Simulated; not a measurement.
**Effect of Te → Ge on TiTe2**

The parent structure is TiTe$_{2}$ in the CdI2 type structure (space group P-3m1, No. 164; a = 3.784 Å, c = 6.602 Å; layered, stacked along the Cartesian z axis).

Modification: full substitution Te → Ge, then cell and atoms are relaxed.

The values are results of an electronic-structure code, r2SCAN+rVV10, PAW, cutoff 500 eV, no spin-orbit coupling, not measurements. k-mesh 18×18×7 (Γ-centred); smearing 0.05 eV (Fermi–Dirac), for the changed cell.

```json
{
 "density": "6.48 g/cm³ (base 6.15 g/cm³)",
 "c/a ratio": "2.173 (base 1.745)",
 "space_group": "P-3m1 (No. 164) (base P-3m1 (No. 164))",
 "shortest_interatomic_distance": "2.711 Å (base 2.765 Å)",
 "band_gap": "zero (base zero)"
}
```

Whether these cells are dynamically stable was not tested. As relaxed here, TiGe2 is a hypothetical phase, not in the database extracts checked. All final runs are without spin polarisation. TiGe2 changed shape or symmetry markedly on relaxing and may have left the parent's structure type.
